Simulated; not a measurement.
A 48-atom cell of W on the Ru site in hcp Ru, charge 0, off equilibrium (a step of a relaxation). All values below come from PBE, PAW (plane waves to 420 eV). 4×4×4 shifted k-points, no spin polarisation. The relaxation began from host sites. No random moves were made, so the site's symmetry is held.

```
48
Lattice="8.164 0.000 0.000 0.000 9.427 0.000 0.000 0.000 8.586" Properties=species:S:1:pos:R:3 pbc="T T T"
W      0.000     1.571     1.073
Ru     0.000     3.143     3.220
Ru     1.361     0.786     3.220
Ru     1.361     3.927     1.073
Ru     0.000     1.571     5.366
Ru     0.000     3.143     7.513
Ru     1.361     0.786     7.513
Ru     1.361     3.927     5.366
Ru     0.000     6.284     1.073
Ru     0.000     7.856     3.220
Ru     1.361     5.500     3.220
Ru     1.361     8.641     1.073
Ru     0.000     6.284     5.366
Ru     0.000     7.856     7.513
Ru     1.361     5.500     7.513
Ru     1.361     8.641     5.366
Ru     2.721     1.571     1.073
Ru     2.721     3.143     3.220
Ru     4.082     0.786     3.220
Ru     4.082     3.927     1.073
Ru     2.721     1.571     5.366
Ru     2.721     3.143     7.513
Ru     4.082     0.786     7.513
Ru     4.082     3.927     5.366
Ru     2.721     6.284     1.073
Ru     2.721     7.856     3.220
Ru     4.082     5.500     3.220
Ru     4.082     8.641     1.073
Ru     2.721     6.284     5.366
Ru     2.721     7.856     7.513
Ru     4.082     5.500     7.513
Ru     4.082     8.641     5.366
Ru     5.443     1.571     1.073
Ru     5.443     3.143     3.220
Ru     6.803     0.786     3.220
Ru     6.803     3.927     1.073
Ru     5.443     1.571     5.366
Ru     5.443     3.143     7.513
Ru     6.803     0.786     7.513
Ru     6.803     3.927     5.366
Ru     5.443     6.284     1.073
Ru     5.443     7.856     3.220
Ru     6.803     5.500     3.220
Ru     6.803     8.641     1.073
Ru     5.443     6.284     5.366
Ru     5.443     7.856     7.513
Ru     6.803     5.500     7.513
Ru     6.803     8.641     5.366
```

Which atoms (counted from 1) feel the largest forces, and how much energy is released by the end of this relaxation?


| atom | Fx | Fy | Fz | size (eV/Å) |
|---|---|---|---|---|
| Ru12 | -0.07 | -0.25 | 0.00 | 0.26 |
| Ru44 | 0.07 | -0.25 | 0.00 | 0.26 |
Both are in-plane nearest neighbours of W. Around a lone W atom in hcp Ru, all six such neighbours would feel equally large forces by symmetry; only the shape of this supercell singles out the pair.

Relaxation lowers the energy by 0.024 eV.
